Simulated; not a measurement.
A self-consistent single point of body-centred cubic Ag with every second atom taken out (1 atom left in the cell) with the unnamed code. Real silver is face-centred cubic, so the host is a hypothetical phase.

Method of the run: LDA (PW92), default PAW files made with PBE (plane waves; the unnamed code).

The change in words: 2 x 1 x 1 supercell, one Ag atom taken out, nothing relaxed; kpoints.mp_grid.grid: 14 14 14 → 7 14 14. Reference geometry:
```
Ag
1.0
   -1.66393     1.66393     1.66393
    1.66393    -1.66393     1.66393
    1.66393     1.66393    -1.66393
Ag
1
Cartesian
  0.00000   0.00000   0.00000
```

Reference input (self-consistent single point, DFT, LDA (PW92), plane waves, default PAW files made with PBE): basis.ecutwfc = 420 eV; kpoints.mp_grid.grid = 14 14 14; hamiltonian.xc = lda; hamiltonian.pseudopotentials = {kind: paw} (the program's default PAW files); scf.occupations.method = fermi_dirac; scf.occupations.width = 0.1 eV. This run's input differs from it in these lines:

Unnamed-code input:
```diff
@@ -2,3 +2,3 @@
   lattice:
-    - [-1.663933, 1.663933, 1.663933]
+    - [-3.327866, 3.327866, 3.327866]
     - [1.663933, -1.663933, 1.663933]
@@ -6,3 +6,3 @@
   atoms:
-    - { symbol: Ag, position_ang: [0.000000, 0.000000, 0.000000] }
+    - { symbol: Ag, position_ang: [-1.663933, 1.663933, 1.663933] }
 basis:
@@ -11,3 +11,3 @@
   mp_grid:
-    grid: [14, 14, 14]
+    grid: [7, 14, 14]
 hamiltonian:
```

Output (repeated stretches shortened):

```
SCF iter   1: F=—  HF=-7457.027751 eV  |F-HF|=—  |Δ(HF+E_count)|=         —  Δρ=8.47e-3  dr2=2.27e-2  ethr=1.77e-3  ⟨swp⟩=5.2  Hψ=15437  notcnv=0
all-band conjugate gradients solve this SCF's bands
preconditioner: auto → none
SCF iter   2: F=—  HF=-7457.021934 eV  |F-HF|=—  |Δ(HF+E_count)|=   5.82e-3  Δρ=2.58e-3  dr2=1.27e-3  ethr=1.20e-4  ⟨swp⟩=2.4  Hψ=6421  notcnv=0
SCF iter   3: F=—  HF=-7457.021543 eV  |F-HF|=—  |Δ(HF+E_count)|=   3.92e-4  Δρ=9.63e-4  dr2=1.35e-4  ethr=6.70e-6  ⟨swp⟩=1.1  Hψ=3297  notcnv=0
SCF iter   4: F=—  HF=-7457.021523 eV  |F-HF|=—  |Δ(HF+E_count)|=   2.00e-5  Δρ=1.25e-4  dr2=4.30e-6  ethr=7.13e-7  ⟨swp⟩=2.7  Hψ=5179  notcnv=0
SCF iter   5: F=—  HF=-7457.021528 eV  |F-HF|=—  |Δ(HF+E_count)|=   5.49e-6  Δρ=9.24e-6  dr2=1.21e-8  ethr=2.26e-8  ⟨swp⟩=2.6  Hψ=5219  notcnv=0
SCF iter   6: F=-7457.021528 eV  HF=-7457.021528 eV  |F-HF|=1.50e-10  |Δ(HF+E_count)|=   2.96e-9  Δρ=8.90e-7  dr2=2.17e-10  ethr=6.37e-11  ⟨swp⟩=2.4  Hψ=10763  notcnv=0
SCF 1 converged in 6 iterations: F = -7457.021528 eV  dr2 = 2.17e-10
Free energy (F): -7457.021528 eV
Internal energy: -7457.014756 eV  (E = F + TS)
E sigma→0 (E₀):  -7457.018142 eV
Entropy (-TS):   -0.006772 eV (-6.772 meV/atom)
Fermi energy:    4.942133 eV
--- Forces (eV/Å), atoms counted from 1 ---
  atom   1  Ag     0.00000000     0.00000000    -0.00000000
--- Stress (GPa, compression-positive) ---
      -11.488270       0.000000      -0.000000
        0.000000      -5.491302       4.419825
       -0.000000       4.419825      -5.491302
  P = ⅓ Tr σ = -7.4903 GPa (-74.903 kbar)
  The stress holds the Pulay correction. Without it, at fixed plane waves, as pw.x and ABINIT print it: P = -7.5002 GPa
```

The run converged in 6 iterations. Against the reference run the free energy rises by 986 meV/atom. This isn't the formation energy of an isolated vacancy: in so small a cell the vacancy's periodic images empty every second (011) plane of atoms.

The starting cell comes from a database of computed structures (which also holds hypothetical and non-ambient phases and stackings), without a prior relaxation at this level. Its lattice was rescaled by up to half a per cent.
